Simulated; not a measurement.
Consider YN in the rock salt structure (space group Fm-3m, No. 225; a = 4.820 Å). Axes: x, y, z lie along the cube axes.

The values are results of LDA (PAW, scalar-relativistic without spin-orbit coupling), not measurements.

The change: the cell is scaled by 0.9750 in all directions; the atoms relax in the strained cell.

**Question.** Predict the stress tensor and what it implies for the stiffness.

**Answer.** Stress of the strained cell less that of the base (GPa, compression positive):
```
   16.2     0.0     0.0
    0.0    16.2     0.0
    0.0     0.0    16.2
```

Then B = −ΔP/(ΔV/V₀) with ΔV/V₀ = -0.0731 gives secant stiffness values (nonlinear terms included at this strain): B ≈ 222 GPa.

As a check, the harmonic strain energy −½ V₀ Δσ:ε is 53 meV/atom; the computed energy rise is 49 meV/atom.

A case with no gap was solved on a k-mesh chosen for an insulator, which is coarse for it. Whether these cells are dynamically stable was not tested. All final runs are without spin polarisation.
